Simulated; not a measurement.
The parent structure is WS₂ in the 2H-MoS2 type structure (space group P6_3/mmc, No. 194; a = 3.1700 Å, c = 12.4918 Å; layered, stacked along the Cartesian z axis).

Structures relaxed with r2SCAN+rVV10, scalar-relativistic without spin-orbit coupling.

Base:

Simulated powder pattern, Co Kα, λ = 1.79026 Å (kinematic, ideal powder, no thermal factors, no anomalous dispersion; the 10 strongest lines at most, above 2 %, up to 2θ = 90°):

```csv
2θ (°),I/Imax (%),hkl
16.48,100,(002)
33.31,7.5,(004)
38.06,19,(100)
39.00,32,(101)
41.73,16,(102)
45.98,58,(103)
57.95,30,(105)
68.77,14,(110)
71.28,15,(112)
86.73,10,(203)
```

Perturbation: a fraction x = 0.5 of the S sites is given to Pb, ordered in a cell of 12 atoms (starting symmetry Pmma) and fully relaxed.

Starting cell:

```yaml
crystal:
  lattice:
    - [-3.34463, 0.00000, 0.00000]
    - [0.00000, -5.79307, 0.00000]
    - [0.00000, 0.00000, 13.18008]
  atoms:
    - { symbol: W, position: [0.00000, 0.66667, 0.25000] }
    - { symbol: W, position: [0.50000, 0.16667, 0.25000] }
    - { symbol: W, position: [0.50000, 0.83333, 0.75000] }
    - { symbol: W, position: [0.00000, 0.33333, 0.75000] }
    - { symbol: Pb, position: [0.00000, 0.66667, 0.62490] }
    - { symbol: S, position: [0.50000, 0.16667, 0.62490] }
    - { symbol: S, position: [0.50000, 0.83333, 0.12490] }
    - { symbol: Pb, position: [0.00000, 0.33333, 0.12490] }
    - { symbol: S, position: [0.50000, 0.83333, 0.37510] }
    - { symbol: Pb, position: [0.00000, 0.33333, 0.37510] }
    - { symbol: Pb, position: [0.00000, 0.66667, 0.87510] }
    - { symbol: S, position: [0.50000, 0.16667, 0.87510] }
```

Q: How do the reflections move or split?

A: 
Simulated powder pattern, Co Kα, λ = 1.79026 Å (kinematic, ideal powder, no thermal factors, no anomalous dispersion; the 10 strongest lines at most, above 2 %, up to 2θ = 90°):

```tsv
2θ (°)	d (Å)	I/Imax (%)	hkl
13.86	7.420	30	(200)
20.17	5.112	29	(101)
28.30	3.662	56	(301)
40.18	2.606	27	(501)
41.00	2.556	34	(202)
41.82	2.508	39	(211)
42.43	2.473	43	(600)
44.86	2.346	100	(311)
48.86	2.164	25	(411)
70.44	1.552	27	(113)
```

The indices refer to each structure's own conventional cell; one index is shown for lines that coincide. The space group is now Pmma (No. 51).

Each cell is one ordered arrangement of few atoms, which overstates ordering effects compared with a random alloy. Stability against distortions was not tested. The final runs are not spin-polarised. Under x(Pb) = 0.5, 12 atoms, Pmma the cell changed shape so far that it is another structure.
